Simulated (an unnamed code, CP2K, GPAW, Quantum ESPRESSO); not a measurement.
**Lu₂Ga₃Cu (P3m1, 6 atoms in the cell) computed with different codes at matched settings**

Self-consistent single point, at a second geometry (lattice scaled by 0.98). First geometry:

```
Lu2Ga3Cu
1.0
    4.28198     0.00000     0.00000
   -2.14099     3.70830     0.00000
    0.00000     0.00000     6.97997
Lu Ga Cu
2 3 1
Cartesian
  2.14099   1.23610   5.09663
  2.14099   1.23610   1.82547
  0.00000   0.00000   3.32030
  0.00000   0.00000   0.32617
  0.00000   2.47220   6.61108
  0.00000   2.47220   3.76018
```

Shared settings, as the unnamed code writes them: kpoints.mp_grid.grid = 6 6 3; scf.occupations.method = gaussian; scf.occupations.width = 0.136 eV. Potentials and cutoffs stand in the table.

| code | model | ΔF from the first geometry (meV/atom) | pressure (GPa) | largest force (eV/Å) | cutoff |
|---|---|---|---|---|---|
| CP2K | LDA (Pade form), GPW, DZVP-MOLOPT-SR-GTH basis, GTH-PADE potentials (GTH_POTENTIALS) | -15.9 | 0.63 | 0.103 | grid 600 Ry |
| unnamed code | LDA (PW92), PAW files made with PBE | -17.0 | 0.36 | 0.096 | default |
| Quantum ESPRESSO | LDA (PZ), PSlibrary PAW (LDA) pseudopotentials | -20.2 | -0.33 | 0.045 | 70 Ry |
| GPAW | LDA (Perdew-Wang 92), GPAW PAW datasets LDA (gpaw-data 1.0.1) | -11.3 | 1.18 | 0.119 | 800 eV |

Size of the force on each atom (eV/Å): Sizes of forces hide their directions.

| code | Lu1 | Lu2 | Ga3 | Ga4 | Ga5 | Cu6 |
|---|---|---|---|---|---|---|
| CP2K | 0.080 | 0.103 | 0.047 | 0.061 | 0.054 | 0.006 |
| unnamed code | 0.068 | 0.096 | 0.078 | 0.090 | 0.068 | 0.028 |
| Quantum ESPRESSO | 0.001 | 0.045 | 0.045 | 0.038 | 0.021 | 0.018 |
| GPAW | 0.086 | 0.119 | 0.082 | 0.062 | 0.034 | 0.024 |

On the unnamed code's run: spin-orbit coupling is off. Spin polarisation is off.

The spread over the programs that give each value: ΔF from the first geometry within 8.9 meV/atom; pressure within 1.51 GPa; largest force within 0.074 eV/Å.

CP2K uses small atom-centred bases, whose incompleteness enters pressures, forces and empty levels differently from a plane-wave cutoff. The unnamed code's pressure is given at a fixed set of plane waves, as the other plane-wave codes print theirs; with its correction for the finite basis it is 0.41 GPa. The same LDA comes in different parametrisations, which differ slightly.

The starting cell comes from a database of computed structures (which also holds hypothetical and non-ambient phases and stackings), without a prior relaxation at this level. For this run, on top of that: lattice scaled by 0.98.

Left out of this page: Elk (failed or unconverged); FLEUR (not drawn, or without a comparable value).

Keys are those of the unnamed code.
